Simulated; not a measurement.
Starting structure for H on the 1x1 (111) surface of fcc Al, one in a 1x1 cell, started at the site 'hollow Al-Al-Al over Al at depth 2.3 Å'.

```yaml
crystal:
  lattice:
    - [2.85810, 0.00000, 0.00000]
    - [-1.42905, 2.47518, 0.00000]
    - [0.00000, 0.00000, 26.50000]
  atoms:
    - { symbol: Al, position: [0.33333, 0.66667, 0.36842] }
    - { symbol: Al, position: [0.66667, 0.33333, 0.45674] }
    - { symbol: Al, position: [0.00000, 0.00000, 0.54326] }
    - { symbol: Al, position: [0.33333, 0.66667, 0.63158] }
    - { symbol: H, position: [0.00000, 0.00000, 0.66102] }
```

These are PBE (plane waves to 420 eV, PAW) values and carry that method's errors.

Set-up: 5 atoms, 7.0 Å thick at the start under the adsorbate (thin: gaps and levels are the slab's own); mesh 12x12x1; 0.1 eV smearing; dipole correction on; 2 atoms held, the rest relaxed; start symmetry kept, larger cells not searched; no spin, no spin-orbit, no U, no dispersion correction. Held atoms (counted from 1): 1, 2.

Which atoms move most when this structure relaxes, how far, and what energy is gained?

the energy falls by 0.11 eV. At the end it is bonded to 3 Al. In PBE this state lies 0.03 eV over the lowest of the starts that converged ('bridge Al-Al (span 2.9 Å)'). Moves over a fifth of the largest (Å, atoms counted from 1):

| atom | Δx | Δy | Δz |
|---|---|---|---|
| H5 | 0.00 | 0.00 | 0.35 |
| Al4 | 0.00 | 0.00 | 0.09 |

Path of the relaxation:

```csv
step,E − E_final (eV),largest force component (eV/Å)
1,0.108,0.782
2,0.011,0.226
3,0.000,0.015
4,0.000,0.015
5,0.000,0.014
```
